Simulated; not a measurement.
## A computed series for K: response to strain

The parent structure is K in the bcc (W type) structure (space group Im-3m, No. 229; relaxed with 0.1 eV smearing).

```yaml
crystal:
  lattice:
    - [-2.60731, 2.60731, 2.60731]
    - [2.60731, -2.60731, 2.60731]
    - [2.60731, 2.60731, -2.60731]
  atoms:
    - { symbol: K, position: [0.00000, 0.00000, 0.00000] }
```

Strains are applied to the cell and any free atomic positions relax.

The values are results of PBEsol/PAW, no spin-orbit coupling, not measurements.

Candidates:
(a) isotropic strain −1.00 %
(b) isotropic strain −1.50 %
(c) isotropic strain +2.00 %
(d) isotropic strain +0.50 %
(e) isotropic strain −3.00 %

Notes on the quantities. energy relative to the base: free energy F.

**Question.** Order them by energy relative to the base, lowest first.

**Answer.** (d) isotropic strain +0.50 % (+0.1 meV/atom), (a) isotropic strain −1.00 % (+0.9 meV/atom), (b) isotropic strain −1.50 % (+1.9 meV/atom), (c) isotropic strain +2.00 % (+2.5 meV/atom), (e) isotropic strain −3.00 % (+7.6 meV/atom)

Whether these cells are dynamically stable was not tested.
